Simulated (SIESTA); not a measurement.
**A worked fit of the energy of slabs against their depth, with one run withheld: a (110) slab of BP (cut from a parent of space group no. 216; 12 atoms in the cell)**

```yaml
crystal:
  lattice:
    - [4.56270, 0.00000, 0.00000]
    - [0.00000, 3.22632, 0.00000]
    - [0.00000, 0.00000, 22.06580]
  atoms:
    - { symbol: B, position: [0.00000, 0.75000, 0.39034] }
    - { symbol: B, position: [0.50000, 0.25000, 0.31723] }
    - { symbol: B, position: [0.00000, 0.75000, 0.53655] }
    - { symbol: B, position: [0.50000, 0.25000, 0.46345] }
    - { symbol: B, position: [0.00000, 0.75000, 0.68277] }
    - { symbol: B, position: [0.50000, 0.25000, 0.60966] }
    - { symbol: P, position: [0.25000, 0.75000, 0.31723] }
    - { symbol: P, position: [0.75000, 0.25000, 0.39034] }
    - { symbol: P, position: [0.25000, 0.75000, 0.46345] }
    - { symbol: P, position: [0.75000, 0.25000, 0.53655] }
    - { symbol: P, position: [0.25000, 0.75000, 0.60966] }
    - { symbol: P, position: [0.75000, 0.25000, 0.68277] }
```
(The smallest cell of the table.)

Method of the run: GGA PBE, numerical atomic orbitals DZP, PseudoDojo PBE standard norm-conserving potentials (rewritten from UPF to PSML) in SIESTA.

Base settings: XC.functional = GGA; XC.authors = PBE; potentials = PseudoDojo PBE standard; PAO.BasisSize = DZP; PAO.EnergyShift = 0.01 Ry; MeshCutoff = 300 Ry; kgrid.MonkhorstPack = 3 3 1; OccupationFunction = FD; ElectronicTemperature = 0.05 eV; MaxSCFIterations = 150.

The starting cell has typed, rounded lattice constants, without a prior relaxation at this level. The slab is cut from that crystal, and its faces are unrelaxed. Its lattice was rescaled by up to half a per cent. Spin polarisation is off, though cut faces can carry moments; a gap of a slab can lie between surface states. Values carry the incompleteness of an atom-centred basis. Forces in the cell shown exceed 1 eV/Å.

Deep slabs follow E = 2Aγ + N·e, so a straight line through E against N gives the surface energy without a separate bulk run; a round N·e is taken off to keep the numbers short. The area A is 14.721 Å².

| atoms N | E − N·(-134.274 eV) (eV) |
|---|---|
| 12 | 3.0886 |
| 16 | ? |
| 20 | 1.5365 |
| 24 | 0.7618 |
| 28 | -0.0115 |

Problem. Fit the line to the 4 rows given and predict the withheld one.

Solution. Means: x̄ = 21.000, ȳ = 1.3438. Σ(x − x̄)(y − ȳ) = -27.13 and Σ(x − x̄)² = 140.0, so b = -0.1938 and a = ȳ − b·x̄ = 5.4136; γ = a/2A = 2.946 J/m² (unrelaxed) and e = -134.4678 eV per atom. The largest residual of the fitted rows is 0.0013. At x = 16 the line gives 2.3128 eV. The run gave 2.3140 eV, a miss of 0.0012 eV. The table is a window of a longer ladder. The rows were chosen because the form fits them, the withheld one included, so this shows the method and is no test of the form.

Left out of this page: 1 run of the series outside the window shown, repeating another row's setting, or not comparable.
